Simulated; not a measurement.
We consider antifluorite Be₂C, described by dielectric-dependent PBE hybrid (PAW).

Numerical settings: plane-wave cutoff 460 eV, 10×10×10 k mesh, Fermi–Dirac smearing 0.01 eV, exact-exchange fraction 0.143 as found, scalar-relativistic PAW data made under PBE.

The cell has the measured lattice: a = b = c = 4.3400 Å, α = β = γ = 90.00°.

**Question.** Predict the band gap and smallest direct gap on the k points sampled.

**Answer.** 
- band gap = 1.97 eV (on the SCF k mesh) (indirect)
- smallest direct gap on the k points sampled = 5.07 eV

Note: cell and atoms aren't relaxed at this level (pressure -3.5 GPa).

The result took very roughly 110 core-seconds.
